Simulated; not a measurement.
Start from Bi$_{2}$Se$_{3}$ in the Bi2Te3 type structure (space group R-3m, No. 166; a = 4.144 Å, c = 28.448 Å (hexagonal axes)).

Perturbation: a fraction x = 0.333 of the Se sites is given to Te, ordered in a cell of 5 atoms (starting symmetry R-3m) and fully relaxed.

The other end (x = 1) is Bi$_{2}$Te$_{3}$ (space group R-3m, No. 166): 33.65 Å³/atom, gap 0.26 eV.

Levels (PAW): PBE-D3(BJ) (420 eV, no SOC); HSE06 (420 eV, no spin-orbit coupling).

The geometry is relaxed with PBE-D3(BJ).

- PBE-D3(BJ) band gap = 0.54 eV

Question: What does HSE06 give at this geometry for the band gap?

Answer: The band gap increases by 0.434 eV (0.54 eV → 0.98 eV).

Single points use the geometry relaxed with PBE-D3(BJ). Each cell is one ordered arrangement of few atoms, which overstates ordering effects compared with a random alloy. With Bi and Te present, leaving out spin-orbit coupling can change the band edges. No phonon test of stability was made. A zero or small gap of Bi2Se3 and Bi2Te3 can be the functional's error rather than a property of the material.
